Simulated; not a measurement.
A computed series for Cs2AgBiBr6: response to strain

Base system: Cs$_{2}$AgBiBr$_{6}$ (space group Fm-3m, No. 225; a = 11.344 Å). Axes: x, y, z lie along the cube axes.

Strains are applied to the cell and any free atomic positions relax; under biaxial strain the out-of-plane vector relaxes too.

Method: r2SCAN, PAW, cutoff 500 eV, scalar-relativistic without spin-orbit coupling, earlier PAW set.

Notes on the quantities. pressure: mean of the normal stresses, compression positive; energy relative to the base: free energy F.

```json
[
 {"change": "base", "pressure": "0.00 GPa", "energy relative to the base": "0 meV/atom", "gap character": "indirect, X → L"},
 {"change": "biaxial strain −4.07 %, plane normal [001], relaxed out of plane", "pressure": "1.80 GPa", "energy relative to the base": "+22 meV/atom", "gap character": "indirect, X → N"},
 {"change": "biaxial strain −0.96 %, plane normal [110], relaxed out of plane", "pressure": "0.25 GPa", "energy relative to the base": "+0.8 meV/atom", "gap character": "indirect, X → R"},
 {"change": "isotropic strain −3.34 %", "pressure": "3.35 GPa", "energy relative to the base": "___", "gap character": "indirect, X → L"},
 {"change": "uniaxial strain ε_yy = −0.57 %", "pressure": "___", "energy relative to the base": "+0.2 meV/atom", "gap character": "indirect, M → N"},
 {"change": "uniaxial strain ε_zz = −3.52 %", "pressure": "___", "energy relative to the base": "+7.1 meV/atom", "gap character": "indirect, M → N"},
 {"change": "uniaxial strain ε_zz = +0.39 %", "pressure": "___", "energy relative to the base": "+0.1 meV/atom", "gap character": "indirect, X → N"}
]
```

### Question
What belongs in the blanks?

### Answer

- isotropic strain −3.34 %, energy relative to the base: +33 meV/atom
- uniaxial strain ε_yy = −0.57 %, pressure: 0.15 GPa
- uniaxial strain ε_zz = −3.52 %, pressure: 1.07 GPa
- uniaxial strain ε_zz = +0.39 %, pressure: -0.09 GPa

With Bi present, leaving out spin-orbit coupling can change the band edges. Whether these cells are dynamically stable was not tested. k-point labels follow each cell's own Brillouin zone.
